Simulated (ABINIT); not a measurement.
**ABINIT run on MgS (I4mm, 2 atoms in the cell): self-consistent single point**

Level of theory: LDA (PW92), norm-conserving pseudopotentials (PseudoDojo nc-sr-04 LDA standard) (plane waves; ABINIT).

The input file:

```
# MgS, PseudoDojo nc-sr-04 LDA standard
pp_dirpath "./"
pseudos "Mg.upf, S.upf"
acell 3*1.0 Angstrom
rprim
        -0.0000000000    2.6078000000    2.6078000000
         2.6078000000   -0.0000000000    2.6078000000
         2.6078000000    2.6078000000   -0.0000000000
natom 2
ntypat 2
znucl 12 16
typat 1 2
xred
         0.0095870000    0.0095870000    0.9904130000
         0.5000000000    0.5000000000    0.5000000000
ecut 84 Ry
occopt 3
tsmear 0.05 eV
nband 13
kptopt 1
ngkpt 4 4 4
nshiftk 1
shiftk 0 0 0
nstep 80
toldfe 1.0e-09
prtwf 0
prtden 0
enunit 1
```

Output (repeated stretches shortened):

```
 Symmetries : space group I4 m m (#107); Bravais tI (body-center tetrag.)

 -outvars: echo values of preprocessed input variables --------
            acell      1.8897261329E+00  1.8897261329E+00  1.8897261329E+00 Bohr
             ecut      4.20000000E+01 Hartree
           enunit           1
              ixc       -1012
         kptrlatt        4    0    0      0    4    0      0    0    4
          kptrlen      2.78771351E+01
            natom           2
            nband          13
            ngfft          45      45      45
             nkpt          13
            nstep          80
             nsym           8
           ntypat           2
           occopt           3
            rprim     -0.0000000000E+00  2.6078000000E+00  2.6078000000E+00
                       2.6078000000E+00 -0.0000000000E+00  2.6078000000E+00
                       2.6078000000E+00  2.6078000000E+00 -0.0000000000E+00
          spgroup         107
           toldfe      1.00000000E-09 Hartree
           tsmear      1.83746627E-03 Hartree
            typat      1  2
             xred      9.5870000000E-03  9.5870000000E-03  9.9041300000E-01
                       5.0000000000E-01  5.0000000000E-01  5.0000000000E-01
            znucl       12.00000   16.00000

== DATASET  1 ==================================================================

 Real(R)+Recip(G) space primitive vectors, cartesian coordinates (Bohr,Bohr^-1):
 R(1)=  0.0000000  4.9280278  4.9280278  G(1)= -0.1014605  0.1014605  0.1014605
 R(2)=  4.9280278  0.0000000  4.9280278  G(2)=  0.1014605 -0.1014605  0.1014605
 R(3)=  4.9280278  4.9280278  0.0000000  G(3)=  0.1014605  0.1014605 -0.1014605
 Unit cell volume ucvol=  2.3935883E+02 bohr^3
 Angles (23,13,12)=  6.00000000E+01  6.00000000E+01  6.00000000E+01 degrees

 getcut: wavevector=  0.0000  0.0000  0.0000  ngfft=  45  45  45
         ecut(hartree)=     42.000   => boxcut(ratio)=   2.16409

12 -1012 1 -1 1510                            pspcod,pspxc,lmax,lloc,mmax
     nproj     2     2     0

12 -1012 2 -1 1132                            pspcod,pspxc,lmax,lloc,mmax
     nproj     2     2     2

   2.86101221E+02                                ecore*ucvol(ha*bohr**3)

_setup2: Arith. and geom. avg. npw (full set) are    3117.766    3117.757

--- !BeginCycle
solver: {iscf: 7, nstep: 80, nline: 4, wfoptalg: 0, }
tolerances: {toldfe: 1.00E-09, }
...

     iter   Etot(hartree)      deltaE(h)  residm     vres2
 ETOT  1  -70.406520806835    -7.041E+01 5.540E-02 2.056E+02
 ETOT  2  -70.445361636421    -3.884E-02 8.612E-03 1.384E+01
 ETOT  3  -70.446761677867    -1.400E-03 4.636E-04 3.005E-01
 ETOT  4  -70.446775454542    -1.378E-05 5.552E-05 2.041E-03
 ETOT  5  -70.446775569257    -1.147E-07 1.739E-05 2.964E-04
 ETOT  6  -70.446775618165    -4.891E-08 1.485E-05 3.014E-06
 ETOT  7  -70.446775618306    -1.409E-10 4.960E-06 3.333E-08
 ETOT  8  -70.446775618309    -2.942E-12 4.093E-06 3.661E-10

 At SCF step    8, etot is converged :
  for the second time, diff in etot=  2.942E-12 < toldfe=  1.000E-09

 Cartesian components of stress tensor (hartree/bohr^3)
  sigma(1 1)=  1.12953856E-04  sigma(3 2)=  0.00000000E+00
  sigma(2 2)=  1.12953856E-04  sigma(3 1)=  0.00000000E+00
  sigma(3 3)=  1.03095636E-04  sigma(2 1)=  0.00000000E+00

 ----iterations are completed or convergence reached----

 reduced coordinates (array xred) for    2 atoms
       0.009587000000      0.009587000000      0.990413000000
       0.500000000000      0.500000000000      0.500000000000
 cartesian forces (eV/Angstrom) at end:
    1     -0.00000000000000     0.00000000000000    -0.11935459632680
    2      0.00000000000000    -0.00000000000000     0.11935459632680
 frms,max,avg= 6.8909408E-02 1.1935460E-01   0.000E+00  0.000E+00 -4.877E-06 e/A
 length scales=  1.889726132886  1.889726132886  1.889726132886 bohr
              =  1.000000000000  1.000000000000  1.000000000000 angstroms
 Fermi (or HOMO) energy (eV) =   5.34157   Average Vxc (eV)= -10.19295
 Eigenvalues (   eV  ) for nkpt=  13  k points:
 kpt#   1, nband= 13, wtk=  0.01563, kpt=  0.0000  0.0000  0.0000 (reduced coord)
 -70.04147  -37.45177  -37.45173  -37.45173   -8.52859    4.07980    4.08413    4.08413
   7.48977   11.89920   11.89920   11.90385   14.28822
 prteigrs : prtvol=0 or 1, do not print more k-points.

--- !EnergyTerms
comment             : Components of total free energy in Hartree
kinetic             :  3.77256641045724E+01
hartree             :  2.21725507404914E+01
xc                  : -1.09183999696685E+01
Ewald energy        : -3.82615881238163E+01
psp_core            :  1.19528168529934E+00
local_psp           : -6.57282345323566E+01
non_local_psp       : -1.66320495228308E+01
internal            : -7.04467756183091E+01
'-kT*entropy'       : -1.00005231876404E-13
total_energy        : -7.04467756183092E+01
total_energy_eV     : -1.91695425304910E+03
band_energy         : -1.35186879942510E+01
...

-Cartesian components of stress tensor (GPa)         [Pressure= -3.2265E+00 GPa]
- sigma(1 1)=  3.32321663E+00  sigma(3 2)=  0.00000000E+00
- sigma(2 2)=  3.32321663E+00  sigma(3 1)=  0.00000000E+00
- sigma(3 3)=  3.03317783E+00  sigma(2 1)=  0.00000000E+00

 Calculation completed.
```

The run converged in 8 iterations.

The starting cell has typed, rounded lattice constants, without a prior relaxation at this level. Its lattice was rescaled by up to half a per cent. One atom was moved a little off its site on purpose. With a pressure of about -3 GPa the cell is away from its equilibrium volume at this level.
